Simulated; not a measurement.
The starting structures come from a database of crystals and need not be the phases stable at ambient conditions.

# Evanescent states of CaCl2 (P4_2/mnm, rutile, not sure to be the ambient phase, 6 atoms a cell, 28.6 Å³ an atom) along the normal of (100)

Method: r2SCAN (plane waves, PAW).

The gap is the functional's own. No spin-orbit coupling. Mid-gap values are interpolated on the energy grid.

Energies count from the valence-band top; κ is the least over a 8×6 mesh across the current.

```json
[
 {"E (eV)": "0.14", "κ (1/Å)": "0.242", "where": "Γ"},
 {"E (eV)": "0.41", "κ (1/Å)": "0.295", "where": "Γ"},
 {"E (eV)": "0.68", "κ (1/Å)": "0.333", "where": "Γ"},
 {"E (eV)": "0.94", "κ (1/Å)": "0.362", "where": "Γ"},
 {"E (eV)": "1.22", "κ (1/Å)": "0.384", "where": "Γ"},
 {"E (eV)": "1.49", "κ (1/Å)": "0.401", "where": "Γ"},
 {"E (eV)": "1.75", "κ (1/Å)": "0.414", "where": "Γ"},
 {"E (eV)": "2.02", "κ (1/Å)": "0.423", "where": "Γ"},
 {"E (eV)": "2.29", "κ (1/Å)": "0.429", "where": "Γ"},
 {"E (eV)": "2.56", "κ (1/Å)": "0.432", "where": "Γ"},
 {"E (eV)": "2.83", "κ (1/Å)": "0.432", "where": "Γ"},
 {"E (eV)": "3.10", "κ (1/Å)": "0.430", "where": "Γ"},
 {"E (eV)": "3.38", "κ (1/Å)": "0.425", "where": "Γ"},
 {"E (eV)": "3.65", "κ (1/Å)": "0.417", "where": "Γ"},
 {"E (eV)": "3.92", "κ (1/Å)": "0.408", "where": "Γ"},
 {"E (eV)": "4.18", "κ (1/Å)": "0.395", "where": "Γ"},
 {"E (eV)": "4.46", "κ (1/Å)": "0.379", "where": "Γ"},
 {"E (eV)": "4.72", "κ (1/Å)": "0.360", "where": "Γ"},
 {"E (eV)": "5.00", "κ (1/Å)": "0.337", "where": "Γ"},
 {"E (eV)": "5.26", "κ (1/Å)": "0.307", "where": "Γ"},
 {"E (eV)": "5.54", "κ (1/Å)": "0.270", "where": "Γ"},
 {"E (eV)": "5.80", "κ (1/Å)": "0.181", "where": "Γ"}
]
```

**Question.** How thick must the barrier be to attenuate the transmission by 10^6 when the electrodes' Fermi level lies at 1.49 eV, and what attenuation does that film give at 0.14 eV?

**Answer.** d = 6 ln 10 / (2 × 0.401) = 17.2 Å. At 0.14 eV it gives 6 × 0.242/0.401 = 3.6 decades.
